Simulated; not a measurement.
Zr_Al in corundum: one set of geometries, relaxed with PBE, evaluated (PAW, plane waves to 420 eV, 500 eV under r2SCAN) with PBE, r2SCAN.

Details: 120-site cell; 2×2×2 Γ-centred k-points; start: the Al site; charged states image-corrected; finite-size errors of tenths of an eV; flagged in the runs: a host whose relaxation on this sampling wasn't shown to rest, a strain field that reaches the edge of the cell.

```
quantity                                               PBE  r2SCAN
----------------------------------------------------  ----  ------
host gap (eV)                                         5.85       ?
ε(+1/0) above the VBM (eV)                            5.06       ?
neutral formation energy against fcc Al, hcp Zr (eV)  3.07       ?
largest moment on one atom at charge 0 (μB)           0.34       ?
```

Problem. Given the lower rungs, what does r2SCAN give?

Solution. 
- host gap (eV), r2SCAN: 6.73
- ε(+1/0) above the VBM (eV), r2SCAN: 5.35
- neutral formation energy against fcc Al, hcp Zr (eV), r2SCAN: 2.77
- largest moment on one atom at charge 0 (μB), r2SCAN: 0.35

The program is a code for electronic structure.
